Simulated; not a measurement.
Given:

```
InSb
1.0
    0.00000     3.23116     3.34322
    3.23116     0.00000     3.34322
    3.23116     3.23116     0.00000
In Sb
1 1
Direct
  0.00000   0.00000   0.00000
  0.25000   0.25000   0.25000
```

All values below come from PBEsol, rigid bands (plane waves, PAW, scalar-relativistic). Condition of this run: uniaxial stress zz = -1 GPa (compression positive) (the target of the relaxation). Geometry: cell and atoms relaxed with PBEsol, then loaded as said.

Task: Is this a good metal at this level?

Result: No. No gap is resolved, and few carriers conduct, as in a semimetal or a zero-gap semiconductor. N(E_F) = 0.0052 states/eV a cell at 300 K and the Drude plasma energy along the best axis is 0.22 eV, against 9 to 13 eV for Cu, Ag and Al at such levels.

Spin-orbit coupling is left out; it can open or close a small gap.
